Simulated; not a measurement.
What biaxial strain +0.50 %, plane normal [111], relaxed out of plane does to CsSnI3

The reference is CsSnI3 in the cubic perovskite structure (space group Pm-3m, No. 221; a = 6.2713 Å). Axes: x, y, z lie along the cube axes.

One thing is altered: biaxial strain +0.50 %, plane normal [111], relaxed out of plane (Cartesian); in-plane vectors clamped, the third vector and the atoms free.

Method: PBE, no SOC. Settings: 6×6×6 k-points, 0.05 eV Fermi–Dirac smearing.

```csv
quantity,base,changed,shift
volume per atom,49.33 Å³,49.78 Å³,+0.45 Å³
space group,Pm-3m (No. 221),R-3m (No. 166),–
shortest interatomic distance,3.136 Å,3.145 Å,+0.0095 Å
energy relative to the base (free energy F),0 meV/atom,-0.1 meV/atom,-0.1 meV/atom
"pressure (mean of the normal stresses, compression positive)",0.11 GPa,-0.03 GPa,-0.14 GPa
band gap,0.45 eV,0.48 eV,+0.03 eV
gap character,–,direct at T,–
"valley order (the lowest conduction-band minima on the path, energy above the VBM, named in the base's zone)",R along ⟨111⟩ 0.45 eV,R along [111] 0.48 eV; M along [110] 0.91 eV,–
out-of-plane strain,–,-0.09 %,–
mean in-plane stress (compression positive),–,-0.1 GPa,–
```

Final structure (turned so that z lies along the plane normal):

```yaml
crystal:
  lattice:
    - [8.91332, 0.00000, 0.00000]
    - [4.45666, 7.71916, 0.00000]
    - [4.45666, -2.57305, 3.61758]
  atoms:
    - { symbol: Cs, position: [0.00000, 0.00000, 0.00000] }
    - { symbol: Sn, position: [0.00000, 0.50000, 0.50000] }
    - { symbol: I, position: [0.50000, 0.00000, 0.00000] }
    - { symbol: I, position: [0.00000, 0.50000, 0.00000] }
    - { symbol: I, position: [0.50000, 0.50000, 0.00000] }
```

Spin-orbit coupling, missing from the scalar runs, can matter with I. Whether these cells are dynamically stable was not tested. Many cubic perovskites are stable only at high temperature; tilts and polar distortions were not tested. k-point labels follow each cell's own Brillouin zone.
